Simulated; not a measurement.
**A computed series for Rh: response to strain**

The parent structure is Rh in the fcc (Cu type) structure (space group Fm-3m, No. 225; a = 3.8322 Å; relaxed with 0.1 eV smearing). Axes: x, y, z lie along the cube axes.

Strains are applied to the cell and any free atomic positions relax; under biaxial strain the out-of-plane vector relaxes too.

Levels (PAW, earlier PAW set): PBE (420 eV, spin-orbit coupling left out); r2SCAN (500 eV, no SOC); PBE+SOC (420 eV, spin-orbit coupling included).

Pressures by level, all at the geometries relaxed with PBE:

```csv
case,PBE,r2SCAN,PBE+SOC
base,0.0 GPa,-6.3 GPa,0.2 GPa
"biaxial strain −1.13 %, plane normal [001], relaxed out of plane",3.4 GPa,-3.0 GPa,3.6 GPa
"biaxial strain +4.57 %, plane normal [111], relaxed out of plane",-12.6 GPa,-18.4 GPa,-12.4 GPa
isotropic strain −2.65 %,25.3 GPa,18.3 GPa,25.4 GPa
uniaxial strain ε_xx = −1.92 %,5.2 GPa,-1.2 GPa,5.4 GPa
"strain tensor (xx, yy, zz, yz, xz, xy) = (+0.76, −0.76, −0.28, −0.69, +0.25, +0.60) %",0.9 GPa,-5.4 GPa,1.1 GPa
```

Single points use the geometry relaxed with PBE. Their cutoffs differ, which shifts pressures a little. The spin-orbit shifts are approximate. No phonon test of stability was made. The runs without spin-orbit coupling are not spin-polarised. Rh lies near a magnetic instability that expansion can trigger; it was not tested.
